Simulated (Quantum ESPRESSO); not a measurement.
Checking a run of Quantum ESPRESSO on Sr2Mg (Immm, 3 atoms in the cell). The aim is a self-consistent single point with DFT, LDA (PZ), plane waves, GBRV 1.5 ultrasoft (LDA) pseudopotentials.

Cell that was meant: a = 7.9764 Å, b = 7.9764 Å, c = 7.9764 Å, α = 150.73°, β = 148.98°, γ = 43.17°.

Part of the input:

```fortran
/
&SYSTEM
 ibrav = 0,
 nat = 2,
 ntyp = 2,
 ecutwfc = 40,
 ecutrho = 200,
```

The program printed (abridged):

```
     Message from routine setup:
     using ibrav=0 with symmetry is DISCOURAGED, use correct ibrav instead
     G-vector sticks info
   [... lines left out ...]
        k(    2) = (   0.2473617   0.2337192   0.0000000), wk =   0.0156250
        k(    3) = (   0.4947235   0.4674383   0.0000000), wk =   0.0156250
   [... 92 lines left out ...]

     Dense  grid:    41001 G-vectors     FFT dimensions: (  72,  72,  72)

     Smooth grid:    29435 G-vectors     FFT dimensions: (  64,  64,  64)

     Initial potential from superposition of free atoms

     starting charge      19.9459, renormalised to      20.0000

     negative rho (up, down):  1.280E-01 0.000E+00
     Self-consistent Calculation

     iteration #  1     ecut=    40.00 Ry     beta= 0.70

     Threshold (ethr) on eigenvalues was too large:
     Diagonalizing with lowered threshold

     negative rho (up, down):  1.300E-01 0.000E+00

     total energy              =    -140.35873510 Ry
     estimated scf accuracy    <       0.06301314 Ry

     iteration #  2     ecut=    40.00 Ry     beta= 0.70

     negative rho (up, down):  1.310E-01 0.000E+00

     total energy              =    -140.35341083 Ry
     estimated scf accuracy    <       0.10191633 Ry

     iteration #  3     ecut=    40.00 Ry     beta= 0.70

     negative rho (up, down):  1.326E-01 0.000E+00

     total energy              =    -140.37382059 Ry
     estimated scf accuracy    <       0.01458137 Ry

   [... 3 blocks of this kind left out ...]

     iteration #  7     ecut=    40.00 Ry     beta= 0.70

     negative rho (up, down):  1.328E-01 0.000E+00

     total energy              =    -140.37605623 Ry
     estimated scf accuracy    <       0.00000001 Ry

     iteration #  8     ecut=    40.00 Ry     beta= 0.70

     negative rho (up, down):  1.328E-01 0.000E+00
     End of self-consistent calculation

     the Fermi energy is     3.8846 ev

!    total energy              =    -140.37605624 Ry
     estimated scf accuracy    <          5.2E-10 Ry
     smearing contrib. (-TS)   =      -0.00003339 Ry
     internal energy E=F+TS    =    -140.37602285 Ry

     convergence has been achieved in   8 iterations

     negative rho (up, down):  1.328E-01 0.000E+00

     Forces acting on atoms (cartesian axes, Ry/au):

     atom    1 type  1   force =    -0.00000000    0.00000000   -0.00271784
     atom    2 type  1   force =     0.00000000    0.00000000    0.00271784

     Total force =     0.003844     Total SCF correction =     0.000081

     negative rho (up, down):  1.328E-01 0.000E+00
          total   stress  (Ry/bohr**3)                   (kbar)     P=      -15.46
  -0.00005522   0.00000000   0.00000000           -8.12        0.00        0.00
   0.00000000  -0.00014286   0.00000000            0.00      -21.02        0.00
  -0.00000000   0.00000000  -0.00011713           -0.00        0.00      -17.23

   JOB DONE.
```

Q: Can these results be used? Check the input.

A: The run is not sound. The fault is an atom count that does not match the list of atoms. The program trusts the stated count: too many runs off the end of the list, too few drops the atoms at the end of the list with no more than a warning. Here Mg was dropped, so the run describes two Sr atoms alone in the Sr2Mg cell. To fix it, make the count match the list. The run converged in 8 iterations without an error; against the sound input the pressure moves little (-1.56 to -1.55 GPa) and the largest force goes from 0.083 to 0.070 eV/Å, but the forces on the Sr atoms reverse direction. The full log also holds: “Warning: card MG    0.5000000000    0.5000000000    0.0000000000 ignored”.

An input that runs soundly differs in these lines (not the only fix; some lines may just follow from the change or write a value another way):
```diff
- nat = 2,
+ nat = 3,
```

With that input, the run converged in 8 iterations: free energy E − TS -3612.0987 eV; Fermi level (on the code's own zero) 5.08 eV; pressure -1.56 GPa; largest force (vector length) 0.083 eV/Å (DFT, LDA (PZ), plane waves, GBRV 1.5 ultrasoft (LDA) pseudopotentials).

On the sound input: the starting cell comes from a database of computed structures (which also holds hypothetical and non-ambient phases and stackings), without a prior relaxation at this level.
